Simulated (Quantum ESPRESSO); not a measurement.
Input and output of a self-consistent single point for SrAlGeH (P1, 4 atoms in the cell) (Quantum ESPRESSO).

Method of the run: PBEsol, PseudoDojo standard norm-conserving (PBESOL) pseudopotentials (plane waves; Quantum ESPRESSO).

The change in words: atoms moved at random. Reference geometry:
```yaml
crystal:
  lattice:
    - [4.26579, 0.00000, 0.00000]
    - [-2.13289, 3.69428, 0.00000]
    - [0.00000, 0.00000, 4.96727]
  atoms:
    - { symbol: Sr, position: [0.33333, 0.66667, 0.00460] }
    - { symbol: Al, position: [0.00000, 0.00000, 0.45805] }
    - { symbol: Ge, position: [0.66667, 0.33333, 0.56130] }
    - { symbol: H, position: [0.00000, 0.00000, 0.10525] }
```

Reference input (self-consistent single point, DFT, PBEsol, plane waves, PseudoDojo standard norm-conserving (PBESOL) pseudopotentials): ecutwfc = 80 Ry; occupations = smearing; smearing = fd; degauss = 0.000734986 Ry; potentials = {Sr: Sr.upf, Al: Al.upf, Ge: Ge.upf, H: H.upf}; K_POINTS = automatic 5 5 4 0 0 0; conv_thr = 1e-10 Ry; mixing_beta = 0.3. This run's input differs from it in these lines:

```diff
@@ -26,6 +26,6 @@
 ATOMIC_POSITIONS {crystal}
-Sr    0.333333333    0.666666667    0.004600000
-Al    0.000000000    0.000000000    0.458050000
-Ge    0.666666667    0.333333333    0.561300000
-H     0.000000000    0.000000000    0.105250000
+Sr    0.320882000    0.656513000    0.005837000
+Al    0.008005000   -0.007537000    0.470200000
+Ge    0.665173000    0.342082000    0.544613000
+H     0.005940000    0.008942000    0.108549000
 K_POINTS {automatic}
@@ -33,4 +33,4 @@
 CELL_PARAMETERS {angstrom}
-   4.265790285     0.000000000     0.000000000
-  -2.132895142     3.694282754     0.000000000
+   4.265790000     0.000000000     0.000000000
+  -2.132895000     3.694283000     0.000000000
    0.000000000     0.000000000     4.967270000
```

The program printed (abridged):

```
     Self-consistent Calculation

     iteration #  1     ecut=    80.00 Ry     beta= 0.30

     Threshold (ethr) on eigenvalues was too large:
     Diagonalizing with lowered threshold

     total energy              =    -252.74709612 Ry
     estimated scf accuracy    <       0.11557922 Ry

     iteration #  2     ecut=    80.00 Ry     beta= 0.30

     total energy              =    -252.73697274 Ry
     estimated scf accuracy    <       0.03494442 Ry

     iteration #  3     ecut=    80.00 Ry     beta= 0.30

     total energy              =    -252.74247118 Ry
     estimated scf accuracy    <       0.00149403 Ry

   [... 7 blocks of this kind left out ...]

     iteration # 11     ecut=    80.00 Ry     beta= 0.30

     total energy              =    -252.74282404 Ry
     estimated scf accuracy    <          1.5E-10 Ry

     iteration # 12     ecut=    80.00 Ry     beta= 0.30
     End of self-consistent calculation

     the Fermi energy is     8.0705 ev

!    total energy              =    -252.74282404 Ry
     estimated scf accuracy    <          3.1E-11 Ry
     smearing contrib. (-TS)   =      -0.00000000 Ry
     internal energy E=F+TS    =    -252.74282404 Ry

     convergence has been achieved in  12 iterations

     Forces acting on atoms (cartesian axes, Ry/au):

     atom    1 type  1   force =     0.00529395    0.00527859   -0.00048892
     atom    2 type  2   force =    -0.02464145    0.01881106   -0.01226677
     atom    3 type  3   force =     0.02070953   -0.01955082    0.01016141
     atom    4 type  4   force =    -0.00136203   -0.00453883    0.00259428

     Total force =     0.045948     Total SCF correction =     0.000015

          total   stress  (Ry/bohr**3)                   (kbar)     P=      -18.05
  -0.00014462   0.00003253   0.00001515          -21.27        4.79        2.23
   0.00003253  -0.00003764  -0.00000914            4.79       -5.54       -1.34
   0.00001515  -0.00000914  -0.00018576            2.23       -1.34      -27.33

   JOB DONE.
```

The run converged in 12 iterations. Against the reference run the free energy goes up by 15.7 meV/atom, the pressure goes from -1.94 to -1.80 GPa, the largest force goes from 0.083 to 0.857 eV/Å and the gap on the mesh goes from 0.703 to 0.563 eV.

The starting cell comes from a database of computed structures (which also holds hypothetical and non-ambient phases and stackings), without a prior relaxation at this level. For this run, on top of that: atoms moved at random.

Cost on one core of a shared machine: roughly 80 s.
